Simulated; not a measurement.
The (000-1) surface of wurtzite GaN, N-terminated, 2x2 with 2 H on 4 top atoms (bottom of the slab: 3 H on 4 bottom sites)

These are PBE (plane waves to 420 eV, PAW) values and carry that method's errors.

Model: 45-atom slab, 13.8 Å thick at the start with caps and adatoms (thin: gaps and levels are the slab's own), 4x4x1 mesh, Fermi-Dirac 0.025 eV, dipole correction, 8 atoms held, the rest relaxed; symmetry of the start imposed; spin-polarised, ending with about 1.0 μB a cell, a value that depends on the mesh; orders that need a larger cell were not tried, no spin-orbit, no U. The slab shows no gap on its mesh. It is one candidate, not shown to be the stable structure of the face.

```
Property                                        Result
-----------------------------  -----------------------
work function of the top face                  4.60 eV
energy released by relaxation                  1.06 eV
cost                           roughly 70 core-minutes
```
